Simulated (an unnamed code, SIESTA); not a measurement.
Code comparison for ScCl3 (R-3, 8 atoms in the cell)

Relaxation of cell and atoms.

```
CELL_PARAMETERS angstrom
      3.20436     1.85004     6.08369
     -3.20436     1.85004     6.08369
      0.00000    -3.70008     6.08369
ATOMIC_POSITIONS crystal
  Sc 0.33332 0.33332 0.33332
  Sc 0.66668 0.66668 0.66668
  Cl 0.71815 0.43702 0.07745
  Cl 0.28185 0.56298 0.92255
  Cl 0.07745 0.71815 0.43702
  Cl 0.92255 0.28185 0.56298
  Cl 0.43702 0.07745 0.71815
  Cl 0.56298 0.92255 0.28185
```

Shared settings, as the unnamed code writes them: kpoints.mp_grid.grid = 4 4 4; scf.occupations.method = fermi_dirac; scf.occupations.width = 0.02 eV. Potentials and cutoffs stand in the table.

```json
[
 {"code": "SIESTA", "model": "GGA PBEsol, numerical atomic orbitals DZP, PseudoDojo PBEsol standard norm-conserving potentials (rewritten from UPF to PSML)", "final volume (Å³/atom)": "24.55", "gap on the mesh (eV)": "3.388", "cutoff": "grid 350 Ry"},
 {"code": "unnamed code", "model": "PBEsol, PAW files made with PBE", "final volume (Å³/atom)": "27.57", "gap on the mesh (eV)": "3.893", "cutoff": "default"}
]
```

Gaps are read on the mesh, each at the program's own relaxed cell, so their difference includes that of the structures.

This ScCl3 is a layered crystal, and neither run has a dispersion correction. The layers are therefore only weakly held together, and most of the volume difference lies in their spacing: 5.79 Å from layer to layer in SIESTA, 6.29 Å in the unnamed code. Overlapping atom-centred bases can also pull layers together artificially (basis-set superposition error). Neither volume is a reliable prediction for the real crystal.

The spread over the programs that give each value: final volume within 3.02 Å³/atom; gap on the mesh within 0.505 eV.

SIESTA uses small atom-centred bases, whose incompleteness enters pressures, forces and empty levels differently from a plane-wave cutoff. The programs treat the finite-basis stress differently while the cell relaxes: the unnamed code adds an estimate of it.

The starting cell comes from a database of computed structures (which also holds hypothetical and non-ambient phases and stackings), without a prior relaxation at this level.

Keys are those of the unnamed code.
